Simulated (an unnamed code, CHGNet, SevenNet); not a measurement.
# AlB2-type YSi2: properties by level of theory

| level (code) | equilibrium lattice constant a (Å) | c axis length (Å) |
|---|---|---|
| CHGNet 0.3.0 (CHGNet) | (withheld) | 3.995 |
| SevenNet-0 (SevenNet) | 4.108 | (withheld) |
| LDA (unnamed code) | (withheld) | (withheld) |
| PBEsol (unnamed code) | 4.067 | 3.893 |
| PBE-D3(BJ) (unnamed code) | (withheld) | 3.886 |
| PBE-D4 (unnamed code) | 4.061 | 3.894 |

Q: Fill in the missing entries.

A: 
- CHGNet 0.3.0 (CHGNet), equilibrium lattice constant a (Å): 4.086
- SevenNet-0 (SevenNet), c axis length (Å): 3.954
- LDA (unnamed code), equilibrium lattice constant a (Å): 4.035
- LDA (unnamed code), c axis length (Å): 3.860
- PBE-D3(BJ) (unnamed code), equilibrium lattice constant a (Å): 4.055

Caveats: the cell is an idealised one with every silicon site filled. Real AlB2-type yttrium silicide has silicon vacancies, and its a axis is shorter and its c axis longer (about 3.85 and 4.14 Å) than in this cell. The relaxation could not lower the start's symmetry, so the cell can be a saddle point above a distorted one (CHGNet 0.3.0, SevenNet-0, LDA, PBEsol, PBE-D3(BJ), PBE-D4). The unnamed code's density-functional and Hartree–Fock values are scalar-relativistic unless marked +SOC, with PAW data made under PBE.
